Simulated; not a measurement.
**Point defect Se on the As site (Se_As) in zinc-blende BAs**

The numbers are results of PBE, PAW (plane waves to 420 eV), not measurements. A 2×2×2 supercell of 64 sites was used; the energies come from a 2×2×2 shifted sampling of its zone. Site at the start: the As site. Charged cells carry a point-charge image correction with potential alignment at far atoms. Dielectric constants: PBE linear response of the host. Host gap at this level: 1.20 eV. These values are not converged in cell size to better than tenths of an eV. The semilocal functional narrows the gap, so deep levels can fall outside it. Spin–orbit coupling is left out. Each state is the lowest found from its start.

```
charge         moment (μB)  largest move off a lattice site (Å)  image correction with alignment (eV)
------  ------------------  -----------------------------------  ------------------------------------
+1      not spin-polarised                                 0.04                                  0.21
0*                     1.0                                 0.07                                     –
−1*     not spin-polarised                                 0.10                                     –
```

* At this level the carrier isn't localised at the defect: at charge 0 electrons occupy the conduction band; at charge −1 electrons occupy the conduction band. Such a state is shallow or no state of the defect, and this cell gives it no level.

Only one start, on the As site, was run for each charge, so a lower distorted state isn't ruled out.

Flagged in the runs: a doubtful potential alignment.
